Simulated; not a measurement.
The parent structure is KTaO₃ in the cubic perovskite structure (space group Pm-3m, No. 221; a = 4.024 Å). Axes: x, y, z lie along the cube axes.

Computed with PBE/PAW, spin-orbit coupling left out.

Strains are applied to the cell and any free atomic positions relax; under biaxial strain the out-of-plane vector relaxes too.

One change was made to it. Results:

```json
[
 {"quantity": "band gap", "base": "2.16 eV", "after": "2.01 eV"},
 {"quantity": "electron mass", "base": "–", "after": "0.49 mₑ out of plane, 0.38 mₑ in plane (at Γ)"},
 {"quantity": "energy relative to the base (free energy F)", "base": "0 meV/atom", "after": "+11 meV/atom"}
]
```

Q: Name the change that was made.
(A) biaxial strain +1.50 %, plane normal [111], relaxed out of plane
(B) biaxial strain +2.00 %, plane normal [111], relaxed out of plane
(C) biaxial strain +0.50 %, plane normal [111], relaxed out of plane
(D) biaxial strain +1.00 %, plane normal [111], relaxed out of plane
(E) biaxial strain +2.50 %, plane normal [111], relaxed out of plane

A: B, biaxial strain +2.00 %, plane normal [111], relaxed out of plane. For comparison, the band gap in the other runs: biaxial strain +1.00 %, plane normal [111], relaxed out of plane gives 2.09 eV; biaxial strain +0.50 %, plane normal [111], relaxed out of plane gives 2.13 eV; biaxial strain +1.50 %, plane normal [111], relaxed out of plane gives 2.05 eV; biaxial strain +2.50 %, plane normal [111], relaxed out of plane gives 1.96 eV.

Spin-orbit coupling, missing from the scalar runs, can matter with Ta. Masses are band curvatures over ±0.01 Å⁻¹ around the edge. Whether these cells are dynamically stable was not tested.
